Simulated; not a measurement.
The parent structure is Ge in the diamond structure (space group Fd-3m, No. 227; a = 5.6762 Å). Axes: x, y, z lie along the cube axes.

Calculations: PBEsol (PAW, spin-orbit coupling left out).

Base values:

| Quantity | Value |
|---|---|
| Volume per atom | 22.86 Å³ |
| Band gap | zero |

One thing is altered: biaxial strain −2.50 %, plane normal [001], relaxed out of plane (Cartesian); in-plane vectors clamped, the third vector and the atoms free.

Predict the new volume per atom.

The volume per atom shrinks by 0.72 Å³, from 22.86 Å³ to 22.14 Å³.

How does this affect the energy relative to the base?

The energy grows by 12 meV/atom.

What does the calculation give for the band gap after the change?

The band gap stays zero.

Whether these cells are dynamically stable was not tested. Gaps under 0.05 eV, about the width of the smearing, are given as zero. A zero or small gap of Ge can be the functional's error rather than a property of the material.
